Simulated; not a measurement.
Unnamed-code run on Y2O3 (Ia-3, 40 atoms in the cell): self-consistent single point.

Computed with PBE, PAW files (plane waves; the unnamed code).

```
Y2O3
1.0
   -5.29866     5.29866     5.29866
    5.29866    -5.29866     5.29866
    5.29866     5.29866    -5.29866
Y O
16 24
Direct
  0.50000   0.50000   0.50000
  0.50000   0.00000   0.00000
  0.00000   0.00000   0.50000
  0.00000   0.50000   0.00000
  0.25000   0.71650   0.46650
  0.75000   0.78350   0.03350
  0.46650   0.25000   0.71650
  0.03350   0.75000   0.78350
  0.71650   0.46650   0.25000
  0.78350   0.03350   0.75000
  0.75000   0.28350   0.53350
  0.25000   0.21650   0.96650
  0.53350   0.75000   0.28350
  0.96650   0.25000   0.21650
  0.28350   0.53350   0.75000
  0.21650   0.96650   0.25000
  0.53610   0.77370   0.54340
  0.73030   0.99270   0.95660
  0.76970   0.72630   0.26240
  0.96390   0.50730   0.23760
  0.54340   0.53610   0.77370
  0.95660   0.73030   0.99270
  0.26240   0.76970   0.72630
  0.23760   0.96390   0.50730
  0.77370   0.54340   0.53610
  0.99270   0.95660   0.73030
  0.72630   0.26240   0.76970
  0.50730   0.23760   0.96390
  0.46390   0.22630   0.45660
  0.26970   0.00730   0.04340
  0.23030   0.27370   0.73760
  0.03610   0.49270   0.76240
  0.45660   0.46390   0.22630
  0.04340   0.26970   0.00730
  0.73760   0.23030   0.27370
  0.76240   0.03610   0.49270
  0.22630   0.45660   0.46390
  0.00730   0.04340   0.26970
  0.27370   0.73760   0.23030
  0.49270   0.76240   0.03610
```

Reference input (self-consistent single point, DFT, PBE, plane waves, PAW files): basis.ecutwfc = 420 eV; kpoints.mp_grid.grid = 3 3 3; kpoints.mp_grid.shift = 0.5 0.5 0.5; hamiltonian.xc = pbe; hamiltonian.pseudopotentials = {kind: paw} (the program's default PAW files); scf.occupations.method = methfessel_paxton; scf.occupations.width = 0.1 eV. This run's input differs from it in these lines:

Unnamed-code input:
```diff
@@ -50,3 +50,3 @@
 kpoints:
-  mp_grid: { grid: [3, 3, 3], shift: [0.5, 0.5, 0.5] }
+  mp_grid: { grid: [11, 11, 11], shift: [0.5, 0.5, 0.5] }
 hamiltonian:
```

Log, with long lists cut:

```
SCF iter   1: F=—  HF=-75282.953384 eV  |F-HF|=—  |Δ(HF+E_count)|=         —  Δρ=4.46e-2  dr2=1.72e1  ethr=1.00e-1  ⟨swp⟩=3.1  Hψ=41722  notcnv=0
all-band conjugate gradients don't solve this SCF's bands from here on, since memory is short
preconditioner: auto → Resta (q_TF=auto, 2.460 Å⁻¹)
the mixing steps aren't corrected for partly filled atomic shells, since the memory limit or a GPU had no room for it …
   [... lines left out ...]
SCF iter  11: F=—  HF=-75281.275035 eV  |F-HF|=—  |Δ(HF+E_count)|=   4.11e-7  S|Δr|=    0.00e0  Δρ=6.97e-6  dr2=3.33e-7  ethr=1.16e-9  ⟨swp⟩=5.0  Hψ=39292  notcnv=0
SCF iter  12: F=—  HF=-75281.275035 eV  |F-HF|=—  |Δ(HF+E_count)|=   4.85e-8  S|Δr|=    0.00e0  Δρ=5.45e-6  dr2=1.84e-7  ethr=1.04e-10  ⟨swp⟩=3.9  Hψ=27592  notcnv=0
SCF iter  13: F=-75281.275035 eV  HF=-75281.275035 eV  |F-HF|=6.17e-9  |Δ(HF+E_count)|=   4.61e-8  S|Δr|=    0.00e0  Δρ=1.21e-6  dr2=6.97e-9  ethr=5.76e-11  ⟨swp⟩=3.0  Hψ=31372  notcnv=0
SCF 1 converged in 13 iterations: F = -75281.275035 eV  dr2 = 6.97e-9
Stability not checked (fill_not_monotonic)
Free energy (F): -75281.275035 eV
Internal energy: -75281.275035 eV  (E = F + TS)
E sigma→0 (E₀):  -75281.275035 eV
Fermi energy:    10.144915 eV
--- Forces (eV/Å), atoms counted from 1 ---
  atom   1  Y     -0.00000000    -0.00000000    -0.00000000
  atom   2  Y     -0.00000000    -0.00000000    -0.00000000
  atom   3  Y     -0.00000000    -0.00000000     0.00000000
  atom   4  Y     -0.00000000    -0.00000000    -0.00000000
  atom   5  Y     -0.12258851     0.00000000     0.00000000
   [... 31 lines left out ...]
   [... lines left out ...]
  atom  40  O     -0.00671561    -0.39690210     0.10407313
--- Stress (GPa, compression-positive) ---
        2.711112      -0.000000       0.000000
       -0.000000       2.711112       0.000000
        0.000000       0.000000       2.711112
  P = ⅓ Tr σ = 2.7111 GPa (27.111 kbar)
  The stress holds the Pulay correction. Without it, at fixed plane waves, as pw.x and ABINIT print it: P = 2.4399 GPa
```

The run converged in 13 iterations. Against the reference run the free energy hardly moves (within 1 meV/atom), the pressure stays at 2.71 GPa, the largest force stays at 0.410 eV/Å and the gap on the mesh goes from 4.440 to 4.211 eV.

The starting cell was generated: these elements placed on a structure prototype, without a prior relaxation; it need not be a known phase or ordering of this composition. Its lattice was rescaled by a random factor within 2.5 % of one. The unnamed code's pressure includes its estimate of the finite-basis (Pulay) stress. The shifted mesh does not hold Γ, so a gap read on it misses any band edge there.

Cost on one core of a shared machine: roughly 50 min.
